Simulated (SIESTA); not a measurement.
Variants of one calculation on Al5Co2 (P6_3/mmc, 28 atoms in the cell)

```cif
data_Al20Co8
_chemical_formula_sum 'Al20 Co8'
_space_group_name_H-M_alt 'P63/mmc'
_space_group_IT_number 194
_space_group_name_Hall '-P 6c 2c'
_cell_length_a 7.60474
_cell_length_b 7.60474
_cell_length_c 7.51398
_cell_angle_alpha 90.000
_cell_angle_beta 90.000
_cell_angle_gamma 120.000
loop_
_atom_site_label
_atom_site_type_symbol
_atom_site_symmetry_multiplicity
_atom_site_Wyckoff_symbol
_atom_site_fract_x
_atom_site_fract_y
_atom_site_fract_z
_atom_site_occupancy
Al1 Al 2 a 0.00000 0.00000 0.00000 1
Al2 Al 6 h 0.06375 0.53188 0.25000 1
Al3 Al 12 k 0.38791 0.19395 0.06084 1
Co1 Co 2 d 0.66667 0.33333 0.25000 1
Co2 Co 6 h 0.12698 0.25397 0.25000 1
```

Base run A: LDA PW92, numerical atomic orbitals DZP, PseudoDojo LDA standard norm-conserving potentials (rewritten from UPF to PSML) run with SIESTA, self-consistent single point.

Its settings: XC.functional = LDA; XC.authors = PW92; potentials = PseudoDojo LDA standard; PAO.BasisSize = DZP; PAO.EnergyShift = 0.01 Ry; MeshCutoff = 300 Ry; kgrid.MonkhorstPack = 4 4 4; OccupationFunction = FD; ElectronicTemperature = 580.23 K; MaxSCFIterations = 150; SCF.Mixer.Method = Broyden; SCF.Mixer.Weight = 0.2; SCF.Mixer.History = 6; SCF.DM.Tolerance = 1.0E-04.

The starting cell comes from a database of computed structures (which also holds hypothetical and non-ambient phases and stackings), without a prior relaxation at this level. Spin polarisation is off. Values carry the incompleteness of an atom-centred basis. In the base run, with a pressure of about -5 GPa the cell is away from its equilibrium volume at this level.

ΔF is the free energy per atom less that of run A. A dash stands where there is no value to compare (another energy zero or no entropy term, no result, no spin, no clean gap, or a mesh too coarse for one). Total energies depend on the potentials, the functional and any Hubbard or dispersion term, so they are compared only between runs that share all of them.

Run A gave: pressure (GPa) -5.20; largest force (eV/Å) 0.090; k-points 44; basis size 412.

Runs:
- B: kgrid.MonkhorstPack: 4 4 4 → 1 1 1
- C: lattice scaled by 1.015; MeshCutoff: 300 Ry → 180 Ry
- D: MeshCutoff: 300 Ry → 270 Ry
- E: OccupationFunction: FD → MP; ElectronicTemperature: 580.23 K → 5802.26 K; OccupationMPOrder: default → 0
- F: kgrid.MonkhorstPack: 4 4 4 → 3 3 3; OccupationFunction: FD → MP; ElectronicTemperature: 580.23 K → 3481.36 K; OccupationMPOrder: default → 0
- G: Charge.Hirshfeld: default → end; Charge.Voronoi: default → end
- H: MaxSCFIterations: 150 → 300; SCF.Mixer.Weight: 0.2 → 0.5
- I: PAO.BasisSize: DZP → DZ

Question: What does run F change against A?

Answer: The free energy drops by 2.7 meV/atom, the pressure goes from -5.20 to -5.10 GPa and the largest force goes from 0.090 to 0.070 eV/Å.

Question: What does run I change against A?

Answer: The pressure goes from -5.20 to -5.38 GPa and the largest force goes from 0.090 to 0.784 eV/Å.

Question: What does run E change against A?

Answer: The free energy falls by 14.4 meV/atom, the pressure goes from -5.20 to -4.90 GPa and the largest force goes from 0.090 to 0.040 eV/Å.

```json
[
 {"run": "A", "ΔF (meV/atom)": "0.00", "pressure (GPa)": "-5.20", "largest force (eV/Å)": "0.090", "k-points": "44", "basis size": "412"},
 {"run": "B", "ΔF (meV/atom)": "81.1", "pressure (GPa)": "-5.83", "largest force (eV/Å)": "0.568", "k-points": "1", "basis size": "412"},
 {"run": "C", "ΔF (meV/atom)": "30.7", "pressure (GPa)": "-10.57", "largest force (eV/Å)": "0.191", "k-points": "44", "basis size": "412"},
 {"run": "D", "ΔF (meV/atom)": "0.00", "pressure (GPa)": "-5.20", "largest force (eV/Å)": "0.090", "k-points": "44", "basis size": "412"},
 {"run": "E", "ΔF (meV/atom)": "-14.4", "pressure (GPa)": "-4.90", "largest force (eV/Å)": "0.040", "k-points": "44", "basis size": "412"},
 {"run": "F", "ΔF (meV/atom)": "-2.7", "pressure (GPa)": "-5.10", "largest force (eV/Å)": "0.070", "k-points": "14", "basis size": "412"},
 {"run": "G", "ΔF (meV/atom)": "–", "pressure (GPa)": "-5.20", "largest force (eV/Å)": "0.090", "k-points": "44", "basis size": "412"},
 {"run": "H", "ΔF (meV/atom)": "0.00", "pressure (GPa)": "-5.20", "largest force (eV/Å)": "0.090", "k-points": "44", "basis size": "412"},
 {"run": "I", "ΔF (meV/atom)": "–", "pressure (GPa)": "-5.38", "largest force (eV/Å)": "0.784", "k-points": "44", "basis size": "288"}
]
```
